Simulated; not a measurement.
Input and output of a zone-centre phonon calculation for Al₂Cu (I4/mmm, 3 atoms in the cell).

Computed with LDA (PW92), default PAW files made with PBE (plane waves).

```yaml
crystal:
  lattice:
    - [-2.02018, 2.02018, 2.83684]
    - [2.02018, -2.02018, 2.83684]
    - [2.02018, 2.02018, -2.83684]
  atoms:
    - { symbol: Al, position: [0.75000, 0.25000, 0.50000] }
    - { symbol: Al, position: [0.25000, 0.75000, 0.50000] }
    - { symbol: Cu, position: [0.50000, 0.50000, 0.00000] }
```

Reference input (self-consistent single point, DFT, LDA (PW92), plane waves, default PAW files made with PBE): basis.ecutwfc = 30.9 Ry; kpoints.mp_grid.grid = 11 11 11; hamiltonian.xc = lda; hamiltonian.pseudopotentials = {kind: paw} (the program's default PAW files); scf.occupations.method = gaussian; scf.occupations.width = 0.0073 Ry. This run's input differs from it in these lines:

Input:
```diff
@@ -13,3 +13,3 @@
 kpoints:
-  mp_grid: { grid: [11, 11, 11] }
+  mp_grid: { grid: [6, 6, 6] }
 hamiltonian:
@@ -19,6 +19,4 @@
   occupations: { method: gaussian, width: 0.0073 Ry }
-output:
-  forces: true
-  eigenvalues: true
-  stress: true
+phonons:
+  method: dfpt
```

Log, with long lists cut:

```
SCF iter   1: F=—  HF=-7582.120937 eV  |F-HF|=—  |Δ(HF+E_count)|=         —  Δρ=8.76e-3  dr2=1.49e-2  ethr=1.77e-3  ⟨swp⟩=5.2  Hψ=3886  notcnv=0
all-band conjugate gradients solve this SCF's bands
preconditioner: auto → Kerker (q_TF=auto, 2.462 Å⁻¹)
SCF iter   2: F=—  HF=-7582.116916 eV  |F-HF|=—  |Δ(HF+E_count)|=   4.02e-3  Δρ=2.44e-3  dr2=3.26e-3  ethr=5.97e-5  ⟨swp⟩=2.0  Hψ=1616  notcnv=0  defer=5
   [... lines left out ...]
SCF iter   7: F=—  HF=-7582.116155 eV  |F-HF|=—  |Δ(HF+E_count)|=   9.53e-9  Δρ=6.84e-6  dr2=2.45e-8  ethr=4.68e-10  ⟨swp⟩=2.3  Hψ=1113  notcnv=0  defer=5
SCF iter   8: F=—  HF=-7582.116155 eV  |F-HF|=—  |Δ(HF+E_count)|=   2.55e-9  Δρ=1.31e-6  dr2=8.53e-10  ethr=9.78e-11  ⟨swp⟩=2.5  Hψ=1280  notcnv=0  defer=5
SCF iter   9: F=—  HF=-7582.116155 eV  |F-HF|=—  |Δ(HF+E_count)|=  3.21e-10  Δρ=2.58e-7  dr2=3.89e-11  ethr=3.41e-12  ⟨swp⟩=2.7  Hψ=1277  notcnv=0  defer=5
SCF iter  10: F=-7582.116155 eV  HF=-7582.116155 eV  |F-HF|=0.00e0  |Δ(HF+E_count)|=  6.37e-12  Δρ=4.16e-8  dr2=9.53e-13  ethr=1.00e-12  ⟨swp⟩=5.8  Hψ=3260  notcnv=0
SCF 1 converged in 10 iterations: F = -7582.116155 eV  dr2 = 9.53e-13
DFPT response loops at Γ: preconditioner auto → Kerker (q_TF=auto, 2.462 Å⁻¹) (partly filled bands, converged f_vac=0.000) …
Free energy (F): -7582.116155 eV
Internal energy: -7582.110647 eV  (E = F + TS)
E sigma→0 (E₀):  -7582.113401 eV
Entropy (-TS):   -0.005507 eV (-1.836 meV/atom)
Fermi energy:    9.320277 eV
--- Phonons (Γ-DFPT): 4 representative perturbations + reference, on 46 of 216 k-points (Σ response iterations 13) ---
  k mesh reduced under 4 symmetry operations, with k and −k counted as one. Each operation leaves every solved displacement unchanged or reverses it
  ASR residual: 3.109e-5 → 0.000e0 eV/Å²; symmetrization residual: 8.674e-6 eV/Å²
  ASR residual per site (eV/Å²): 1.44e-5 1.44e-5 3.11e-5
  Γ frequencies (cm⁻¹): 0.00 0.00 0.00 262.93 263.62 263.62 269.09 269.09 285.07
  non-analytic LO–TO correction: not included (Born effective charges unavailable; polar crystals: no LO–TO splitting at Γ)
```

The run converged in 10 iterations. 

Summary of the result:
```
Quantity                                                                                 Result
--------------------------------------------------------  -------------------------------------
Free energy E − TS (on the zero of these files)                                   -7582.1162 eV
Fermi level (on the code's own zero)                                                    9.32 eV
Zone-centre frequencies (cm⁻¹; negative means imaginary)  0, 0, 0, 263, 264, 264, 269, 269, 285
```

The starting cell comes from a database of computed structures (which also holds hypothetical and non-ambient phases and stackings), without a prior relaxation at this level. Its lattice was rescaled by up to half a per cent. Spin polarisation is off.
